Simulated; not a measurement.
Consider Pb in the fcc (Cu type) structure (space group Fm-3m, No. 225; relaxed with 0.1 eV smearing).

```
Pb
1.0
    0.00000     2.52000     2.52000
    2.52000     0.00000     2.52000
    2.52000     2.52000     0.00000
Pb
1
Direct
  0.00000   0.00000   0.00000
```

Cartesian axes are those of the cell as printed.

All numbers come from DFT with PBE, PAW potentials and a 420 eV plane-wave cutoff, no spin-orbit coupling.

For the base:

The pressure is 0.0 GPa.

Perturbation: biaxial strain −2.00 %, plane normal [001], relaxed out of plane (Cartesian); in-plane vectors clamped, the third vector and the atoms free.

Estimate the effect on the pressure and energy relative to the base.

The pressure (mean of the normal stresses, compression positive) goes from zero to 0.4 GPa; the energy increases by 2.5 meV/atom.

Whether these cells are dynamically stable was not tested.
